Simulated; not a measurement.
The structure below was relaxed with PBEsol/PAW, without spin-orbit coupling.

Space group I4/mmm (No. 139); a = b = 3.6376 Å, c = 9.7575 Å, α = β = γ = 90.00°

```
atom  site  symmetry       x       y       z
----  ----  --------  ------  ------  ------
Pb      4e       4mm  0.0000  0.0000  0.3458
Mo      2a     4/mmm  0.0000  0.0000  0.0000
```

**Question.** Write out a cell with all atoms.

**Answer.** 
```xyz
6
Lattice="3.6376 0.0000 0.0000 0.0000 3.6376 0.0000 0.0000 0.0000 9.7575" Properties=species:S:1:pos:R:3 pbc="T T T"
Pb     1.8188     1.8188     1.5041
Mo     0.0000     0.0000     0.0000
Pb     0.0000     0.0000     3.3746
Pb     0.0000     0.0000     6.3828
Mo     1.8188     1.8188     4.8787
Pb     1.8188     1.8188     8.2534
```
This is the conventional cell.

Each cell is one ordered arrangement of few atoms, which overstates ordering effects compared with a random alloy. Whether these cells are dynamically stable was not tested. The final runs are not spin-polarised. The cell was made from Mo by this change: x(Pb) = 0.667, 3 atoms, I4/mmm. This MoPb2 cell is hypothetical.
